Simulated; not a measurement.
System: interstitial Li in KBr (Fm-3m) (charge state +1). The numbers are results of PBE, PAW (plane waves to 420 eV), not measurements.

64-site cell at the relaxed PBE lattice, the Γ point alone, smearing 0.01 eV, spin-restricted, no finite-size correction. Energies are static. The charge state is imposed; whether it is stable for some Fermi level was not computed. Sites that were not tried may lie lower.

Barriers: single points on a 2×2×2 k-point mesh shifted by half a step at the bands' geometries.

The step: several atoms move together, Li the farthest. Atoms about the jump, Cartesian Å from the middle of the jump, before and after:

| atom | x0 | y0 | z0 | x1 | y1 | z1 |
|---|---|---|---|---|---|---|
| Li1 | 0.00 | 0.00 | -1.67 | 0.00 | 0.00 | 1.67 |
| Br2 | -1.47 | 1.48 | -0.19 | -1.48 | 1.47 | 0.19 |
| Br3 | 1.47 | -1.46 | -0.20 | 1.46 | -1.47 | 0.20 |
| K4 | -1.90 | -1.89 | 0.21 | -1.91 | -1.89 | -0.22 |
| K5 | 1.89 | 1.91 | 0.22 | 1.89 | 1.90 | -0.21 |
| Br6 | -1.47 | -1.47 | -3.13 | -1.69 | -1.68 | -3.42 |
| Br7 | -1.69 | -1.69 | 3.41 | -1.48 | -1.46 | 3.14 |
| Br8 | 1.68 | 1.69 | 3.42 | 1.47 | 1.47 | 3.13 |
| Br9 | 1.46 | 1.48 | -3.14 | 1.69 | 1.69 | -3.41 |

Q: Give the saddle-point geometry and the barrier.

A: 
```
atom      x      y      z
----  -----  -----  -----
Li1   -0.01   0.00   0.00
Br2   -1.63   1.64   0.00
Br3    1.62  -1.62   0.00
K4    -2.16  -2.15   0.00
K5     2.15   2.15  -0.01
Br6   -1.64  -1.63  -3.17
Br7   -1.64  -1.63   3.17
Br8    1.64   1.65   3.17
Br9    1.64   1.65  -3.18
```
It lies 0.79 eV above the start and 0.79 eV above the end. The saddle point's order was not checked, and it lies on a symmetry element of the cell, where a band can be held.
